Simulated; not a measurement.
The structure below was relaxed with PBEsol (PAW; 420 eV plane waves; without spin-orbit coupling), at pressure 0.7 GPa.

```xyz
5
Lattice="3.9469 0.0000 0.0000 0.0000 3.9469 0.0000 0.0000 0.0000 3.9469" Properties=species:S:1:pos:R:3 pbc="T T T"
Ba     0.0000     0.0000     0.0000
Li     1.9735     1.9735     1.9735
F      0.0000     1.9735     1.9735
F      1.9735     0.0000     1.9735
F      1.9735     1.9735     0.0000
```

Find the space group and the Wyckoff positions.

Space group Pm-3m (No. 221); a = b = c = 3.947 Å, α = β = γ = 90.00°

```tsv
atom	site	symmetry	x	y	z
Ba	1a	m-3m	0.0000	0.0000	0.0000
Li	1b	m-3m	0.5000	0.5000	0.5000
F	3c	4/mm.m	0.0000	0.5000	0.5000
```

Describe the coordination.

The crystal has 5 atoms in its conventional cell. Lattice parameters: a = 3.947 Å, b = 3.947 Å, c = 3.947 Å, α = 90.00°, β = 90.00°, γ = 90.00°. Ba is surrounded by 12 F at 2.791 Å (cuboctahedral). Li has 6 F at 1.973 Å (octahedral). F is coordinated by 2 Li at 1.973 Å and 4 Ba at 2.791 Å (octahedral). (Neighbours: up to the widest gap in distance over summed covalent radii, below 1.35, at either atom; cation-cation and far metal-metal contacts left out.)

Load acts through the strain it causes; cell and atoms are relaxed under it. No phonon test of stability was made. The cell was made from BaLiF3 in the cubic perovskite structure (space group Pm-3m, No. 221; a cell from a computed database, its experimental status unchecked) by this change: pressure 0.7 GPa. Many cubic perovskites are stable only at high temperature; tilts and polar distortions were not tested.
